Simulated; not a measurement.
Cubic perovskite RbCdF3, treated with PBEsol (plane waves, PAW).

Numerical settings: plane-wave cutoff 520 eV, 8×8×8 k mesh, Fermi–Dirac smearing 0.01 eV, scalar-relativistic PAW data made under PBE.

Computed at the level's own relaxed cell.

Problem. What does this level give for the volume per atom, band gap, equilibrium lattice constant a and bulk modulus?

Solution. 
* **volume per atom**: 17.16 Å³/atom
* **band gap**: 3.05 eV
* **equilibrium lattice constant a**: 4.411 Å
* **bulk modulus**: 62.3 GPa

Note: the relaxation could not lower the start's symmetry, so the cell can be a saddle point above a distorted one.

Spin–orbit coupling is not included.

Static lattice: no zero-point or thermal effects.
